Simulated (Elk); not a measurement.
Worked example: self-consistent single point of LiBe (Pm-3m, 2 atoms in the cell) in Elk.

Method of the run: PBEsol, all-electron FP-LAPW, Elk's shipped species files, APW+lo basis with extra local orbitals (Elk).

```
CELL_PARAMETERS angstrom
      2.81115     0.00000     0.00000
      0.00000     2.81115     0.00000
      0.00000     0.00000     2.81115
ATOMIC_POSITIONS crystal
  Li 0.00000 0.00000 0.00000
  Be 0.50000 0.50000 0.50000
```

Reference input (self-consistent single point, DFT, PBEsol, all-electron FP-LAPW, Elk's shipped species files, APW+lo basis with extra local orbitals): xctype = 22; rgkmax = 8; stype = 1; swidth = 0.00499791 Ha; ngridk = 15 15 15; tforce = true; gmaxvr = 18 1/bohr; lmaxapw = 10; lmaxo = 8; nxlo = 2; lorbcnd = true; lradstp = 2. This run's input differs from it in these lines:

```diff
@@ -13,3 +13,3 @@
 gmaxvr
-  18.0
+  7.7
```

Output, abridged:

```
│ Self-consistent loop started │
│ Loop number : 1 │
 total energy                :     -22.1662201663
│ Loop number : 2 │
 total energy                :     -22.1658327798
RMS change in Kohn-Sham potential (target) :    13.13357026     (  0.1000000000E-05)
Absolute change in total energy (target)   :   0.3873864988E-03 (  0.1000000000E-03)
│ Loop number : 3 │
 total energy                :     -22.1435255846
RMS change in Kohn-Sham potential (target) :    6.698828079     (  0.1000000000E-05)
Absolute change in total energy (target)   :   0.2240404183E-01 (  0.1000000000E-03)
│ Loop number : 4 │
   [... lines left out ...]
Absolute change in total energy (target)   :   0.1883900058E-05 (  0.1000000000E-03)
│ Loop number : 13 │
 total energy                :     -22.1171413709
RMS change in Kohn-Sham potential (target) :   0.1091598361E-05 (  0.1000000000E-05)
Absolute change in total energy (target)   :   0.4087732854E-06 (  0.1000000000E-03)
│ Loop number : 14 │
 total energy                :     -22.1171413838
RMS change in Kohn-Sham potential (target) :   0.6429845556E-06 (  0.1000000000E-05)
Absolute change in total energy (target)   :   0.8930412321E-07 (  0.1000000000E-03)
Convergence targets achieved

│ Loop number : 15 │

Energies :
 Fermi                       :     0.107957584760
 total energy                :     -22.1171414018

Density of states at Fermi energy :    22.48897676
 (states/Hartree/unit cell)

Estimated indirect band gap :   0.3523478567E-03
 from k-point     47 to k-point     96
Estimated direct band gap   :   0.1233617466E-01
 at k-point    110

Charges :
 core                        :    2.000000000
 valence                     :    5.000000000
 interstitial                :    2.083082865
 muffin-tins (core leakage)
  species :    1 (Li)
   atom    1                 :    2.255055161     (   0.000000000    )
  species :    2 (Be)
   atom    1                 :    2.661861973     (  0.1148703781E-02)
 total in muffin-tins        :    4.916917135
   [... lines left out ...]
   total force               :     0.00000000    0.00000000    0.00000000
   total magnitude           :     0.00000000
 species :    2 (Be)
  atom :    1
   Hellmann-Feynman          :     0.00000000    0.00000000    0.00000000
   IBS                       :    -0.00000000    0.00000000    0.00000000
   total force               :    -0.00000000    0.00000000    0.00000000
   total magnitude           :     0.00000000
```

The run converged in 15 iterations. The count includes the last loop, which Elk runs after its targets are met. Elk did not use the requested gmaxvr of 7.7 1/bohr: it raised it to 8.89 1/bohr, twice the largest |G+k| of the APW functions. Against the reference run at 18 1/bohr the total energy rises by 1.0 meV/atom.

The starting cell comes from a database of computed structures (which also holds hypothetical and non-ambient phases and stackings), without a prior relaxation at this level. Values depend on the basis (sphere radii, cutoffs, local orbitals), which need not be converged. The log's line on a gap gives a spacing of levels on this mesh, which the program prints for metals too.

Cost on one core of a shared machine: roughly 70 s.
